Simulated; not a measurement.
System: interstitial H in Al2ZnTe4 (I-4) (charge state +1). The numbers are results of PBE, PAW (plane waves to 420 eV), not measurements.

Settings: 56 host sites, the relaxed PBE lattice, the Γ point alone, smearing 0.01 eV, spin-restricted, no image-charge correction. No zero-point or tunnelling terms. Spin-orbit coupling is left out. The charge state is imposed; whether it is stable for some Fermi level was not computed. Sites that were not tried may lie lower.

Barriers: single points on a 2×2×2 k-point mesh shifted by half a step at the bands' geometries (they differ from the bands' own by up to 0.05 eV, and are uncertain by about as much).

The step: a concerted move, in which H travels most; the atom moves 3.37 Å along (-0.54, -0.14, 0.00) of the unit cell; the moving atom starts with neighbours Te at 1.70 Å and ends with Te at 1.70 Å.

What migration barrier of this step does PBE, PAW give?

0.69 eV, the same both ways. At the saddle the moving atom has neighbours 2 Te at 2.10; Zn at 1.80 Å. The saddle point's order was not checked, and it lies on a symmetry element of the cell, where a band can be held.
